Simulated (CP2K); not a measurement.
Input and output of a self-consistent single point for LiAsF₆ (R-3, 8 atoms in the cell) (CP2K).

Method: PBEsol, GPW, DZVP-MOLOPT-SR-GTH basis, GTH-PBE potentials (GTH_POTENTIALS) run with CP2K.

The change in words: lattice scaled by 0.98. Reference geometry:
```yaml
crystal:
  lattice:
    - [5.22902, 0.00000, 0.00000]
    - [2.88718, 4.35968, 0.00000]
    - [2.88718, 1.55087, 4.07450]
  atoms:
    - { symbol: Li, position: [0.50000, 0.50000, 0.50000] }
    - { symbol: As, position: [0.00000, 0.00000, 0.00000] }
    - { symbol: F, position: [0.88810, 0.64998, 0.22923] }
    - { symbol: F, position: [0.11190, 0.35002, 0.77077] }
    - { symbol: F, position: [0.22923, 0.88810, 0.64998] }
    - { symbol: F, position: [0.77077, 0.11190, 0.35002] }
    - { symbol: F, position: [0.64998, 0.22923, 0.88810] }
    - { symbol: F, position: [0.35002, 0.77077, 0.11190] }
```

Reference input (self-consistent single point, DFT PBEsol, GPW, DZVP-MOLOPT-SR-GTH basis, GTH-PBE potentials (GTH_POTENTIALS)): CUTOFF = 550 Ry; REL_CUTOFF = 40 Ry; KPOINTS/SCHEME = MONKHORST-PACK 4 4 4; GAMMA_CENTERED = T; XC_FUNCTIONAL = PBE:PBESOL; Li/BASIS_SET = DZVP-MOLOPT-SR-GTH-q3; Li/POTENTIAL = GTH-PBE-q3; As/BASIS_SET = DZVP-MOLOPT-SR-GTH-q5; As/POTENTIAL = GTH-PBE-q5; F/BASIS_SET = DZVP-MOLOPT-SR-GTH-q7; F/POTENTIAL = GTH-PBE-q7; METHOD = GPW. This run's input differs from it in these lines:

```diff
@@ -62,5 +62,5 @@
     &CELL
-      A 5.22901600 0.00000000 0.00000000
-      B 2.88718300 4.35967600 0.00000000
-      C 2.88718300 1.55087200 4.07450300
+      A 5.12443500 0.00000000 0.00000000
+      B 2.82943800 4.27248300 0.00000000
+      C 2.82943900 1.51985400 3.99301300
       PERIODIC XYZ
```

Output, abridged:

```
 SCF WAVEFUNCTION OPTIMIZATION

  Step     Update method      Time    Convergence         Total energy    Change
     1 NoMix/Diag. 0.20E+00      -     1.07429595      -159.2906455819 -1.59E+02
     2 Broy./Diag. 0.20E+00      -     0.18284002      -152.8236370169  6.47E+00
     3 Broy./Diag. 0.20E+00      -     0.27859814      -156.9988831804 -4.18E+00
     4 Broy./Diag. 0.20E+00      -     0.03374329      -159.4470104220 -2.45E+00
     5 Broy./Diag. 0.20E+00      -     0.03702861      -158.7429102370  7.04E-01
     6 Broy./Diag. 0.20E+00      -     0.01030955      -158.8573799321 -1.14E-01
   [... 3 lines left out ...]
    10 Broy./Diag. 0.20E+00      -     0.00002490      -158.8879442177 -1.50E-04
    11 Broy./Diag. 0.20E+00      -     0.00001420      -158.8877957908  1.48E-04
    12 Broy./Diag. 0.20E+00      -     0.00000163      -158.8878377018 -4.19E-05
    13 Broy./Diag. 0.20E+00      -     0.00000083      -158.8878442928 -6.59E-06
  *** SCF run converged in    13 steps ***

  Overlap energy of the core charge distribution:               0.00000040490395
  Self energy of the core charge distribution:               -405.78397875360270
  Core Hamiltonian energy:                                    112.48620182363760
  Hartree energy:                                             165.56295076570981
  Exchange-correlation energy:                                -31.15301853344455

  Total energy:                                              -158.88784429279588

 ENERGY| Total FORCE_EVAL ( QS ) energy [hartree]           -158.887841824918553

 FORCES| Atomic forces [hartree/bohr]
 FORCES|   Atom     x               y               z               |f|
 FORCES|      1  8.75518114E-10  1.17788612E-10 -3.41535662E-10   9.47128678E-10
   [... lines left out ...]

 STRESS| Analytical stress tensor [bar]
 STRESS|                        x                   y                   z
 STRESS|      x        1.07771698391E+05   5.66974111971E+02   3.90478818334E+02
 STRESS|      y        5.66974111971E+02   1.07021239782E+05   2.09877203479E+02
 STRESS|      z        3.90478818334E+02   2.09877203479E+02   1.06861546657E+05
 STRESS| 1/3 Trace                                             1.07218161610E+05
```

The run converged in 13 iterations. Against the reference run the free energy goes up by 28.3 meV/atom, the pressure goes from 2.97 to 10.72 GPa, the largest force goes from 0.217 to 1.146 eV/Å and the gap on the mesh goes from 5.008 to 5.726 eV.

The starting cell comes from a database of computed structures (which also holds hypothetical and non-ambient phases and stackings), without a prior relaxation at this level. Its lattice was rescaled by a random factor within 2.5 % of one. For this run, on top of that: lattice scaled by 0.98. Values carry the incompleteness of an atom-centred basis. The potentials were made for another functional than the one used. With a pressure of about 11 GPa the cell is away from its equilibrium volume at this level. Forces in this geometry exceed 1 eV/Å.
